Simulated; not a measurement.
Start from InCuS₂ in the chalcopyrite structure (space group I-42d, No. 122; a = 5.5770 Å, c = 11.2344 Å).

(Cell as relaxed with PBE.)

Levels (PAW): PBE (420 eV, no spin-orbit coupling); PBEsol (420 eV, no spin-orbit coupling).

Each level relaxes its own structure.

```json
[
 {"quantity": "volume per atom", "PBE": "21.84 Å³", "PBEsol": "20.75 Å³"},
 {"quantity": "lattice parameter a", "PBE": "5.577 Å", "PBEsol": "5.483 Å"},
 {"quantity": "lattice parameter c", "PBE": "11.234 Å", "PBEsol": "11.044 Å"},
 {"quantity": "band gap", "PBE": "zero", "PBEsol": "zero"}
]
```

PBE's volume per atom lies 1.09 Å³ above PBEsol's (5.2 %); PBE's lattice parameter a lies 0.094 Å above PBEsol's (1.7 %); PBE's lattice parameter c lies 0.1906 Å above PBEsol's (1.7 %); the two agree on the band gap. Neither level is exact; PBEsol is the comparison here, not a measurement.

Whether these cells are dynamically stable was not tested. The final runs are not spin-polarised. Gaps under 0.05 eV, about the width of the smearing, are given as zero. A zero or small gap of InCuS2 can be the functional's error rather than a property of the material.
